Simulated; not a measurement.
Start of a relaxation of (GaN)5/(ZnO)5 wurtzite (10-10) superlattice on GaN:

```
CELL_PARAMETERS angstrom
      3.21813     0.00000     0.00000
      0.00000     5.24372     0.00000
      0.00000     0.00000    28.34415
ATOMIC_POSITIONS crystal
  Ga 0.00000 0.00000 0.00000
  N  0.00000 0.37600 0.00000
  Ga 0.50000 0.50000 0.03278
  N  0.50000 0.87600 0.03278
  Ga 0.50000 0.00000 0.09833
  N  0.50000 0.37600 0.09833
  Ga 0.00000 0.50000 0.13110
  N  0.00000 0.87600 0.13110
  Ga 0.00000 0.00000 0.19665
  N  0.00000 0.37600 0.19665
  Ga 0.50000 0.50000 0.22943
  N  0.50000 0.87600 0.22943
  Ga 0.50000 0.00000 0.29498
  N  0.50000 0.37600 0.29498
  Ga 0.00000 0.50000 0.32775
  N  0.00000 0.87600 0.32775
  Ga 0.00000 0.00000 0.39330
  N  0.00000 0.37600 0.39330
  Ga 0.50000 0.50000 0.42608
  N  0.50000 0.87600 0.42608
  Zn 0.50000 0.00000 0.49274
  O  0.50000 0.37600 0.49274
  Zn 0.00000 0.50000 0.52663
  O  0.00000 0.87600 0.52663
  Zn 0.00000 0.00000 0.59442
  O  0.00000 0.37600 0.59442
  Zn 0.50000 0.50000 0.62831
  O  0.50000 0.87600 0.62831
  Zn 0.50000 0.00000 0.69609
  O  0.50000 0.37600 0.69609
  Zn 0.00000 0.50000 0.72998
  O  0.00000 0.87600 0.72998
  Zn 0.00000 0.00000 0.79777
  O  0.00000 0.37600 0.79777
  Zn 0.50000 0.50000 0.83166
  O  0.50000 0.87600 0.83166
  Zn 0.50000 0.00000 0.89944
  O  0.50000 0.37600 0.89944
  Zn 0.00000 0.50000 0.93333
  O  0.00000 0.87600 0.93333
```

All values below come from PBE (plane waves to 420 eV, PAW). Scalar-relativistic, without spin–orbit coupling. Its k-point mesh 7×5×1, Fermi–Dirac width 0.01 eV.

Held fixed: cell quantities a, b, angles; free forces relaxed under 0.02 eV/Å.

### Question
What does it relax into, and how much energy is released?

### Answer
The energy falls by 0.263 eV, and the end has space group Pmn2_1, which the start had and the run cannot lower.

```
CELL_PARAMETERS angstrom
      3.21813     0.00000     0.00000
      0.00000     5.24372     0.00000
      0.00000     0.00000    28.35626
ATOMIC_POSITIONS crystal
  Ga 0.00000 0.99807 0.00140
  N  0.00000 0.36724 0.00134
  Ga 0.50000 0.48979 0.03286
  N  0.50000 0.86669 0.03225
  Ga 0.50000 0.99127 0.09834
  N  0.50000 0.36743 0.09882
  Ga 0.00000 0.49012 0.13130
  N  0.00000 0.86711 0.13087
  Ga 0.00000 0.99061 0.19652
  N  0.00000 0.36723 0.19691
  Ga 0.50000 0.49061 0.22956
  N  0.50000 0.86723 0.22917
  Ga 0.50000 0.99012 0.29478
  N  0.50000 0.36711 0.29521
  Ga 0.00000 0.49127 0.32774
  N  0.00000 0.86743 0.32726
  Ga 0.00000 0.98979 0.39322
  N  0.00000 0.36669 0.39382
  Ga 0.50000 0.49807 0.42468
  N  0.50000 0.86724 0.42473
  Zn 0.50000 0.99347 0.49059
  O  0.50000 0.38613 0.49022
  Zn 0.00000 0.50753 0.52666
  O  0.00000 0.88798 0.52811
  Zn 0.00000 0.00690 0.59426
  O  0.00000 0.38872 0.59297
  Zn 0.50000 0.50806 0.62833
  O  0.50000 0.88881 0.62946
  Zn 0.50000 0.00784 0.69602
  O  0.50000 0.38898 0.69495
  Zn 0.00000 0.50784 0.73005
  O  0.00000 0.88898 0.73113
  Zn 0.00000 0.00806 0.79775
  O  0.00000 0.38881 0.79661
  Zn 0.50000 0.50690 0.83182
  O  0.50000 0.88872 0.83310
  Zn 0.50000 0.00753 0.89941
  O  0.50000 0.38798 0.89796
  Zn 0.00000 0.49347 0.93549
  O  0.00000 0.88613 0.93586
```
